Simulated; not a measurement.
# Defect calculation: B interstitial in metastable polar orthorhombic ZrO2

All values below come from PBE, PAW (plane waves to 420 eV). The supercell holds 96 host sites (2×2×2 repeats of a cell of 12 atoms), with a 2×2×2 shifted k-point sampling for the final energies. Site at the start: void with 2O nearest, no. 1. Energies of charged states are corrected for periodic images (point charge plus alignment at distant sites). Dielectric constants: PBE linear response of the host. A cell of this size leaves errors of a few tenths of an eV.  Spin–orbit coupling is left out. Each state is the lowest found from its start.

Formation energies E_f are given with the Fermi level at the valence-band maximum. Chemical conditions: O-rich (Δμ(B) = -5.92 eV, bounded by B2O3 (P3_121); only phases computed here count, gases as isolated molecules at 0 K); Zr-rich (Δμ(B) = -1.53 eV, bounded by ZrB2 (P6/mmm); only phases computed here count, gases as isolated molecules at 0 K). Reference phases: B: alpha boron.

The name describes the start; the neighbours show where the atoms ended.

Charges with a result: +3, +2, +1, 0. Others weren't obtained, and one of them could lie lower, also by skipping a charge.

```
charge         moment (μB)  point group  largest move off a lattice site (Å)  neighbours of the last B atom of the defect at the end (Å)  image correction with alignment (eV)  E_f, O-rich (eV)  E_f, Zr-rich (eV)
------  ------------------  -----------  -----------------------------------  ----------------------------------------------------------  ------------------------------------  ----------------  -----------------
+3      not spin-polarised           C1                                 0.78   O 1.45, O 1.49, O 1.50, O 1.51, Zr 2.44, Zr 2.65, Zr 2.73                                  0.63              0.43              -3.96
+2                     1.0           C1                                 0.76                     O 1.47, O 1.49, O 1.50, O 1.50, Zr 2.49                                  0.37              3.74              -0.65
+1      not spin-polarised           C1                                 0.76                     O 1.48, O 1.48, O 1.50, O 1.50, Zr 2.53                                  0.16              7.13               2.74
0†                     1.0            –                                 0.77                     O 1.47, O 1.48, O 1.50, O 1.51, Zr 2.53                                  0.00             10.83               6.44
```

† Not settled in this cell, so no level is given: charge 0: carriers not clearly localised.

Point groups are those of the whole cell at tolerances of 0.03 and 0.1 Å ("near" where only the looser one holds); none is given for unsettled states.

No other site or start that was run ended lower by more than 0.1 eV.

Transition levels above the valence-band maximum: ε(+3/+2) = 3.31 eV; ε(+2/+1) = 3.39 eV. With a charge missing or unsettled, these needn't be thermodynamic levels.

Flagged in the runs: a host whose relaxation on this sampling wasn't shown to rest, a strain field that reaches the edge of the cell.
